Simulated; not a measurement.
## C49 TiSi2 (0 1 0) on silicon (0 0 1) (film strained to the substrate, started from cuts of the bulks and a machine-learned relaxation; slabs Si48 and Ti20Si40)

A periodic stack without vacuum, C49 TiSi2 (0 1 0) on silicon (0 0 1) (film strained to the substrate, started from cuts of the bulks and a machine-learned relaxation; slabs Si48 and Ti20Si40): substrate slab Si48, film Ti20Si40, surface cells [[2, 0], [2, 2]] and [[-1, 2], [-2, -1]], film strained by -3.3 and -2.5 %, outermost planes Si/Si and Si/Si as cut, which need not be the usual terminations; both slabs keep their bulk formulas.

The start was prepared with a machine-learned potential, and the result is one local minimum, with the in-plane cell held and forces under 0.04 eV/Å; the film can end far from its bulk form.

Method: PBE (plane waves to 420 eV, PAW). Spin–orbit coupling is left out; the runs are not spin-polarised; PBE gaps are too small against experiment. Its k-point mesh 4×4×1, Fermi–Dirac width 0.05 eV.

- interface area = 59.8 Å²
- period = 31.00 Å
- heights between the nearest atoms of the two slabs at the two interfaces = 1.36 and 1.37 Å
- Si–Si contacts across the interfaces within 1.22 times the sum of covalent radii = 12, mean 2.45 Å
- Si–Ti contacts across the interfaces within 1.22 times the sum of covalent radii = 8, mean 2.71 Å
- hole barrier (PBE) = 0.31 eV
- electron barrier (PBE) = 0.30 eV

```yaml
crystal:
  lattice:
    - [7.72924, 0.00113, 0.31834]
    - [0.00049, 7.73566, -0.04098]
    - [2.56728, 2.09074, 31.11730]
  atoms:
    - { symbol: Si, position: [0.08329, 0.96273, 0.07549] }
    - { symbol: Si, position: [0.58756, 0.97319, 0.07406] }
    - { symbol: Si, position: [0.08477, 0.48141, 0.07372] }
    - { symbol: Si, position: [0.58678, 0.49042, 0.07518] }
    - { symbol: Si, position: [0.35799, 0.89906, 0.03480] }
    - { symbol: Si, position: [0.85882, 0.98680, 0.02973] }
    - { symbol: Si, position: [0.35304, 0.57616, 0.03449] }
    - { symbol: Si, position: [0.85726, 0.49034, 0.02965] }
    - { symbol: Si, position: [0.79292, 0.20694, 0.16001] }
    - { symbol: Si, position: [0.29143, 0.20551, 0.16251] }
    - { symbol: Si, position: [0.78969, 0.70269, 0.16649] }
    - { symbol: Si, position: [0.29160, 0.70432, 0.16332] }
    - { symbol: Si, position: [0.07032, 0.21373, 0.11642] }
    - { symbol: Si, position: [0.55859, 0.22057, 0.11652] }
    - { symbol: Si, position: [0.05541, 0.70955, 0.12153] }
    - { symbol: Si, position: [0.56902, 0.71953, 0.12145] }
    - { symbol: Si, position: [0.99661, 0.93537, 0.25072] }
    - { symbol: Si, position: [0.49845, 0.93557, 0.25051] }
    - { symbol: Si, position: [0.99836, 0.43048, 0.25172] }
    - { symbol: Si, position: [0.49613, 0.42976, 0.25192] }
    - { symbol: Si, position: [0.26880, 0.94495, 0.20683] }
    - { symbol: Si, position: [0.76988, 0.95014, 0.20658] }
    - { symbol: Si, position: [0.27000, 0.44292, 0.20727] }
    - { symbol: Si, position: [0.76870, 0.43748, 0.20789] }
    - { symbol: Si, position: [0.70397, 0.15974, 0.33967] }
    - { symbol: Si, position: [0.20280, 0.15442, 0.33991] }
    - { symbol: Si, position: [0.70266, 0.66178, 0.33919] }
    - { symbol: Si, position: [0.20408, 0.66711, 0.33863] }
    - { symbol: Si, position: [0.97607, 0.16925, 0.29578] }
    - { symbol: Si, position: [0.47428, 0.16896, 0.29599] }
    - { symbol: Si, position: [0.97443, 0.67414, 0.29479] }
    - { symbol: Si, position: [0.47650, 0.67479, 0.29456] }
    - { symbol: Si, position: [0.90220, 0.89087, 0.43000] }
    - { symbol: Si, position: [0.41401, 0.88444, 0.43001] }
    - { symbol: Si, position: [0.91740, 0.39505, 0.42490] }
    - { symbol: Si, position: [0.40382, 0.38522, 0.42496] }
    - { symbol: Si, position: [0.17971, 0.89775, 0.38650] }
    - { symbol: Si, position: [0.68104, 0.89918, 0.38397] }
    - { symbol: Si, position: [0.18308, 0.40183, 0.37997] }
    - { symbol: Si, position: [0.68131, 0.40039, 0.38314] }
    - { symbol: Si, position: [0.61533, 0.20571, 0.51164] }
    - { symbol: Si, position: [0.11386, 0.11814, 0.51670] }
    - { symbol: Si, position: [0.61984, 0.52881, 0.51195] }
    - { symbol: Si, position: [0.11579, 0.61480, 0.51677] }
    - { symbol: Si, position: [0.88965, 0.14184, 0.47084] }
    - { symbol: Si, position: [0.38518, 0.13195, 0.47246] }
    - { symbol: Si, position: [0.88807, 0.62313, 0.47269] }
    - { symbol: Si, position: [0.38616, 0.61428, 0.47121] }
    - { symbol: Ti, position: [0.20096, 0.35989, 0.94840] }
    - { symbol: Ti, position: [0.59910, 0.15717, 0.94841] }
    - { symbol: Ti, position: [0.99322, 0.96369, 0.94812] }
    - { symbol: Ti, position: [0.39703, 0.75724, 0.95475] }
    - { symbol: Ti, position: [0.80710, 0.55348, 0.94814] }
    - { symbol: Ti, position: [0.56397, 0.49196, 0.81966] }
    - { symbol: Ti, position: [0.96483, 0.29090, 0.81836] }
    - { symbol: Ti, position: [0.36434, 0.08926, 0.81966] }
    - { symbol: Ti, position: [0.76308, 0.89028, 0.81925] }
    - { symbol: Ti, position: [0.16568, 0.69106, 0.81928] }
    - { symbol: Si, position: [0.27458, 0.39572, 0.79993] }
    - { symbol: Si, position: [0.67336, 0.19537, 0.79993] }
    - { symbol: Si, position: [0.07455, 0.99509, 0.79948] }
    - { symbol: Si, position: [0.47439, 0.79570, 0.79908] }
    - { symbol: Si, position: [0.87393, 0.59612, 0.79943] }
    - { symbol: Si, position: [0.49469, 0.44907, 0.97125] }
    - { symbol: Si, position: [0.88188, 0.24928, 0.98558] }
    - { symbol: Si, position: [0.28264, 0.05704, 0.97125] }
    - { symbol: Si, position: [0.70015, 0.84374, 0.97380] }
    - { symbol: Si, position: [0.07502, 0.66078, 0.97347] }
    - { symbol: Si, position: [0.33075, 0.57439, 0.88600] }
    - { symbol: Si, position: [0.73244, 0.37235, 0.88475] }
    - { symbol: Si, position: [0.13096, 0.17619, 0.88476] }
    - { symbol: Si, position: [0.53162, 0.97379, 0.88593] }
    - { symbol: Si, position: [0.93191, 0.77430, 0.88464] }
    - { symbol: Si, position: [0.43138, 0.27424, 0.88535] }
    - { symbol: Si, position: [0.83137, 0.07418, 0.88463] }
    - { symbol: Si, position: [0.23065, 0.87356, 0.88606] }
    - { symbol: Si, position: [0.63169, 0.67464, 0.88605] }
    - { symbol: Si, position: [0.03222, 0.47431, 0.88461] }
    - { symbol: Ti, position: [0.41056, 0.61240, 0.72674] }
    - { symbol: Ti, position: [0.80888, 0.41325, 0.72714] }
    - { symbol: Ti, position: [0.21152, 0.21400, 0.72714] }
    - { symbol: Ti, position: [0.61021, 0.01507, 0.72673] }
    - { symbol: Ti, position: [0.00973, 0.81340, 0.72804] }
    - { symbol: Ti, position: [0.57752, 0.34722, 0.59164] }
    - { symbol: Ti, position: [0.98120, 0.14064, 0.59829] }
    - { symbol: Ti, position: [0.37544, 0.94721, 0.59797] }
    - { symbol: Ti, position: [0.77349, 0.74454, 0.59796] }
    - { symbol: Ti, position: [0.16707, 0.55083, 0.59832] }
    - { symbol: Si, position: [0.47946, 0.65527, 0.57531] }
    - { symbol: Si, position: [0.89956, 0.44371, 0.57275] }
    - { symbol: Si, position: [0.27421, 0.26044, 0.57297] }
    - { symbol: Si, position: [0.69189, 0.04755, 0.57505] }
    - { symbol: Si, position: [0.09308, 0.85548, 0.56079] }
    - { symbol: Si, position: [0.50012, 0.30862, 0.74735] }
    - { symbol: Si, position: [0.90000, 0.10917, 0.74698] }
    - { symbol: Si, position: [0.30116, 0.90901, 0.74650] }
    - { symbol: Si, position: [0.69994, 0.70864, 0.74650] }
    - { symbol: Si, position: [0.10070, 0.50815, 0.74695] }
    - { symbol: Si, position: [0.34291, 0.42978, 0.66035] }
    - { symbol: Si, position: [0.74391, 0.23084, 0.66035] }
    - { symbol: Si, position: [0.14314, 0.02995, 0.66180] }
    - { symbol: Si, position: [0.54306, 0.83009, 0.66103] }
    - { symbol: Si, position: [0.94219, 0.62992, 0.66176] }
    - { symbol: Si, position: [0.64375, 0.52996, 0.66041] }
    - { symbol: Si, position: [0.04268, 0.32997, 0.66177] }
    - { symbol: Si, position: [0.44300, 0.13060, 0.66043] }
    - { symbol: Si, position: [0.84351, 0.92809, 0.66164] }
    - { symbol: Si, position: [0.24205, 0.73190, 0.66163] }
```
